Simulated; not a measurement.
**GeSe2: response to strain**

The reference is GeSe2 (space group I-42d, No. 122; a = 5.791 Å, c = 9.605 Å; a cell from a computed database, its experimental status unchecked). Axes: x, y, z lie along a, b, c of the conventional cell.

Strains are applied to the cell and any free atomic positions relax; under biaxial strain the out-of-plane vector relaxes too; under stress the whole cell relaxes.

Computed with PBEsol, without spin-orbit coupling.

Notes on the quantities. band gap: an upper bound: an edge found on the path is not a true extremum; the base alone; energy relative to the base: free energy F; pressure: mean of the normal stresses, compression positive.

| change | band gap | energy relative to the base | volume per atom | pressure |
|---|---|---|---|---|
| base | 1.35 eV | 0 meV/atom | 26.84 Å³ | 0.00 GPa |
| biaxial strain −4.03 %, plane normal [001], relaxed out of plane | 1.15 eV | +2.6 meV/atom | 25.89 Å³ | 0.26 GPa |
| isotropic strain +2.68 % | 1.62 eV | +10 meV/atom | 29.06 Å³ | -1.33 GPa |
| tensor shear ε_xz = −2.46 % | 1.29 eV | +4.3 meV/atom | 26.82 Å³ | 0.11 GPa |
| uniaxial stress, 5 GPa compression along x | zero | +184 meV/atom | 22.95 Å³ | – |

A case with no gap was solved on a k-mesh chosen for an insulator, which is coarse for it. Stability under load was not tested beyond the relaxation. The final runs are not spin-polarised. Under uniaxial stress, 5 GPa compression along x atoms moved by over 0.3 Å, so the response is not a plain elastic one. Under uniaxial stress, 5 GPa compression along x the cell changed shape so far that it is another structure. The zero or small gap of GeSe2 under uniaxial stress, 5 GPa compression along x can change with the level of theory.
